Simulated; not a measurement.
All values below come from PBE (plane waves to 420 eV, PAW).

Electrostatic potential energy of an electron, averaged over planes parallel to the surface, in eV from the Fermi level, for a constructed model of the (111)A surface of 3C silicon carbide, Si-terminated, (√3x√3)R30° Pb adatom at H3 (bottom of the slab: 3 H on 3 bottom sites):

| z (Å) | V (eV) |
|---|---|
| 3.72 | 3.30 |
| 4.01 | 3.30 |
| 4.30 | 3.30 |
| 4.58 | 3.30 |
| 4.87 | 3.30 |
| 5.16 | 3.30 |
| 5.44 | 3.30 |
| 5.73 | 3.29 |
| 6.02 | 3.29 |
| 6.30 | 3.28 |
| 6.59 | 3.27 |
| 6.88 | 3.22 |
| 7.16 | 3.12 |
| 7.45 | 2.85 |
| 7.73 | 2.12 |
| 8.02 | 0.31 |
| 8.31 | 0.46 |
| 8.59 | -0.14 |
| 8.88 | -5.60 |
| 9.17 | -12.08 |
| 9.45 | -15.61 |
| 9.74 | -15.02 |
| 10.03 | -12.65 |
| 10.31 | -8.00 |
| 10.60 | -2.47 |
| 10.89 | 0.02 |
| 11.17 | -1.36 |
| 11.46 | -7.13 |
| 11.74 | -13.43 |
| 12.03 | -16.13 |
| 12.32 | -14.95 |
| 12.60 | -12.12 |
| 12.89 | -6.95 |
| 13.18 | -1.71 |
| 13.46 | 0.15 |
| 13.75 | -2.09 |
| 14.04 | -8.26 |
| 14.32 | -14.26 |
| 14.61 | -16.13 |
| 14.90 | -14.50 |
| 15.18 | -11.24 |
| 15.47 | -5.73 |
| 15.76 | -0.94 |
| 16.04 | 0.27 |
| 16.33 | -2.87 |
| 16.61 | -9.26 |
| 16.90 | -14.71 |
| 17.19 | -15.80 |
| 17.47 | -13.88 |
| 17.76 | -10.25 |
| 18.05 | -4.64 |
| 18.33 | -0.31 |
| 18.62 | 1.17 |
| 18.91 | 0.15 |
| 19.19 | -1.42 |
| 19.48 | -2.11 |
| 19.77 | -2.20 |
| 20.05 | -1.68 |
| 20.34 | -0.01 |
| 20.62 | 2.22 |
| 20.91 | 3.26 |
| 21.20 | 3.72 |
| 21.48 | 3.95 |
| 21.77 | 4.06 |
| 22.06 | 4.11 |
| 22.34 | 4.14 |
| 22.63 | 4.16 |
| 22.92 | 4.16 |
| 23.20 | 4.17 |
| 23.49 | 4.17 |
| 23.78 | 4.17 |
| 24.06 | 4.17 |

Model: 28-atom slab, 11.3 Å thick at the start with caps and adatoms (thin: gaps and levels are the slab's own), 6x6x1 mesh, Fermi-Dirac 0.025 eV, dipole correction, 6 atoms held, the rest relaxed; symmetry of the start imposed; spin-polarised, no spin-orbit, no U. The slab shows no gap on its mesh. The starting moment vanished. In PBE it lies 0.12 eV a 1x1 cell over the lowest computed structure of the same composition ((√3x√3)R30° Pb adatom at T4).

### Question
The surface cell has an area of 24.92 Å². What dipole along the normal does the step between the two vacuum levels imply?

### Answer
the top vacuum level lies 0.87 eV above the bottom one; p = −ε₀ A ΔV (ε₀ = 0.005526 e/(V·Å)) gives -0.12 e·Å a cell.
